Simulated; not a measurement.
## Effect of biaxial strain −3.00 %, plane normal [001], relaxed out of plane on CsSnI3

Consider CsSnI₃ in the cubic perovskite structure (space group Pm-3m, No. 221; a = 6.2713 Å). Axes: x, y, z lie along the cube axes.

Modification: compressive biaxial strain of 3.00 % in the plane normal to [001], as in epitaxy on a mismatched substrate; the out-of-plane cell vector and the atoms relax.

All numbers come from PBE (PAW, spin-orbit coupling left out). Settings: 6×6×6 k-points, 0.05 eV Fermi–Dirac smearing.

```csv
quantity,base,changed,shift
space group,Pm-3m (No. 221),P4/mmm (No. 123),–
shortest interatomic distance,3.136 Å,3.042 Å,-0.094 Å
energy relative to the base (free energy F),0 meV/atom,+14 meV/atom,+14 meV/atom
"pressure (mean of the normal stresses, compression positive)",0.1 GPa,1.0 GPa,+0.9 GPa
band gap,0.45 eV,zero,–
out-of-plane strain (rough),–,+1.21 %,–
```

Cost of the whole job for the changed cell (relaxation, final SCF and bands): around 120 core-seconds (rough).

Without a gap, meshes like the base's 6×6×6 leave anisotropic stresses uncertain by several tenths of a GPa, and small strain energies with them. With I present, leaving out spin-orbit coupling can change the band edges. No phonon test of stability was made. All final runs are without spin polarisation. Many cubic perovskites are stable only at high temperature; tilts and polar distortions were not tested. Gaps under 0.05 eV, about the width of the smearing, are given as zero. The zero or small gap of CsSnI3 under biaxial strain −3.00 %, plane normal [001], relaxed out of plane can change with the level of theory.
